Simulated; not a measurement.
Start from WSe$_{2}$ in the 2H-MoS2 type structure (space group P6_3/mmc, No. 194; a = 3.231 Å, c = 12.411 Å).

The cell is then rebuilt from its layers (two layers a cell, second turned by 180° and shifted by [0, 0], start P6_3/mmc; shifts [u, v] are in units of the layer's in-plane vectors (at 120° in hexagonal layers), while a₁, a₂ are such vectors taken at 60°) and relaxed. This stacking is the 2H stacking itself, so the structure and lattice constants are those of the start.

Levels (PAW): PBEsol-D3(BJ) (420 eV, no spin-orbit coupling); r2SCAN (500 eV, without spin-orbit coupling).

The geometry is relaxed with PBEsol-D3(BJ).

| Quantity | Value |
|---|---|
| PBEsol-D3(BJ) band gap | 0.67 eV |
| PBEsol-D3(BJ) smallest direct gap | 1.65 eV |
| PBEsol-D3(BJ) width of the top valence band | 1.64 eV |
| PBEsol-D3(BJ) gap character | indirect, Γ → K–Γ (47 % along) |

**Question.** Predict the band gap, smallest direct gap, width of the top valence band and gap character from r2SCAN.

**Answer.** The band gap increases by 0.15 eV (0.67 eV → 0.83 eV); the smallest direct gap grows by 0.16 eV, from 1.65 eV to 1.81 eV; the width of the top valence band grows by 0.07 eV to 1.71 eV; the gap character (in this cell's own zone, which can be folded) is still indirect, Γ → K–Γ (47 % along).

The other levels were not relaxed again; they use the same geometry. Spin-orbit coupling is missing from the scalar runs, and it is large for W. Each relaxation kept the symmetry of its starting cell; stability was not tested.
